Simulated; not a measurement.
# bcc Mo (1 1 0) on Si0.875Ge0.125, ordered (0 0 1), Al on 2 of 4 substrate sites at each interface (film strained to the substrate, started from cuts of the bulks and a machine-learned relaxation; slabs Al4Si30Ge2 and Mo45, which can lie off the formulas)

A periodic stack without vacuum, bcc Mo (1 1 0) on Si0.875Ge0.125, ordered (0 0 1), Al on 2 of 4 substrate sites at each interface (film strained to the substrate, started from cuts of the bulks and a machine-learned relaxation; slabs Al4Si30Ge2 and Mo45, which can lie off the formulas): substrate slab Al4Si30Ge2, film Mo45, surface cells [[-1, 1], [-1, -1]] and [[-4, -1], [-3, -3]], film strained by -5.3 and +0.5 %, outermost planes GeSi/GeSi and Mo/Mo as cut, which need not be the usual terminations and can put a slab off its formula.

The start was prepared with a machine-learned potential, and the result is one local minimum, with the in-plane cell held and forces under 0.04 eV/Å; the film can end far from its bulk form.

Computed with PBE (plane waves to 420 eV, PAW). Scalar-relativistic, without spin–orbit coupling; the runs are not spin-polarised; PBE gaps are too small against experiment. Its k-point mesh 4×4×1, Fermi–Dirac width 0.05 eV.

| Quantity | Value |
|---|---|
| interface area | 60.5 Å² |
| period | 22.72 Å |
| heights between the nearest atoms of the two slabs at the two interfaces | 1.85 and 1.87 Å |
| Mo–Si contacts across the interfaces within 1.22 times the sum of covalent radii | 40, mean 2.71 Å |
| Al–Mo contacts across the interfaces within 1.22 times the sum of covalent radii | 15, mean 2.85 Å |

```xyz
81
Lattice="7.7755 -0.0040 -0.2256 0.0002 7.7789 -0.1025 -0.6189 1.5783 22.7270" Properties=species:S:1:pos:R:3 pbc="T T T"
Al     3.4264     4.1998     1.4459
Al     1.0332     9.8930     1.2815
Si     3.4714     6.8869     1.2703
Si     0.8292     4.7341     1.2547
Ge     3.6430     4.4742     5.9111
Ge    -0.4446     8.3000     6.2552
Si     3.7262     8.3332     5.7099
Si    -0.2270     4.4921     6.4483
Si     3.6427     1.5634     1.2149
Si     0.8475     7.2782     1.1675
Si     5.8206     5.8568     1.0408
Si    -1.7463     2.7436     1.2464
Si     6.3055     2.5458     3.3885
Si     0.9174     6.3719     3.4444
Si     0.9132     2.4474     3.7803
Si     6.3042     6.2794     3.3001
Si     5.5862     8.2959     4.2849
Si     1.5135     4.4785     4.7980
Si     1.5282     8.2523     4.8033
Si     5.7269     4.4606     4.6801
Al     2.6815     2.2522    10.6834
Al     0.0852     6.0098    10.5967
Si     2.7070     7.2358    10.7162
Si    -0.0440     3.4378    10.8705
Si     3.7649     2.4499     7.2292
Si    -0.3110     6.4088     7.8710
Si     3.7133     6.5073     7.2113
Si    -0.3273     2.5157     7.7353
Si     5.5195     2.4968     8.9061
Si     1.8731     7.3179     8.4913
Si     1.8247     1.9274     8.4479
Si     5.3680     6.3860     8.9081
Si     5.3195     8.3555    10.3128
Si     2.7630     4.8114    10.6976
Si     0.0553     8.7265    10.7826
Si     5.2674     4.4306    10.4210
Mo     6.5562     7.6668    12.5716
Mo     3.9719     0.7780    12.6414
Mo     6.5491     5.0691    12.6041
Mo     3.9807     5.9670    12.7211
Mo     6.5465     2.4734    12.7298
Mo     1.3628     6.8225    12.8073
Mo     4.0083     3.4024    12.7072
Mo     1.3966     4.2268    12.8231
Mo     1.3752     1.6494    12.9197
Mo     5.3280     1.6610    14.9907
Mo     2.7609     2.5442    15.0655
Mo     5.3354     6.8628    14.9157
Mo     2.7435     7.7295    14.9988
Mo     5.3356     4.2657    14.9513
Mo     0.1470     0.7899    15.1716
Mo     2.7509     5.1432    15.0335
Mo     0.1421     5.9771    15.1070
Mo     0.1387     3.3905    15.1368
Mo     4.1048     3.4306    17.2866
Mo     1.5077     4.2941    17.3698
Mo     4.1057     0.8335    17.3256
Mo     1.5049     1.7030    17.4039
Mo     4.1039     6.0239    17.2570
Mo     6.6924     2.5497    17.2291
Mo     1.5107     6.8893    17.3285
Mo     6.6922     7.7393    17.1600
Mo     6.7009     5.1515    17.1976
Mo     2.8652     5.1844    19.5778
Mo     0.2765     6.0657    19.6750
Mo     2.8674     2.5822    19.5958
Mo     0.2730     3.4634    19.7134
Mo     2.8841     7.7730    19.5608
Mo     5.4769     4.3108    19.4988
Mo     0.2818     8.6426    19.6338
Mo     5.4862     1.7179    19.5475
Mo     5.4598     6.8978    19.4937
Mo     1.6506     6.9794    21.9140
Mo     6.7940     7.7949    21.7533
Mo     1.6759     4.3846    21.8815
Mo     6.8426     5.1757    21.7777
Mo     1.6540     1.8013    21.9508
Mo     4.2512     6.0491    21.8334
Mo     6.8157     2.5945    21.8605
Mo     4.2427     3.4531    21.7466
Mo     4.2103     8.6689    21.7519
```
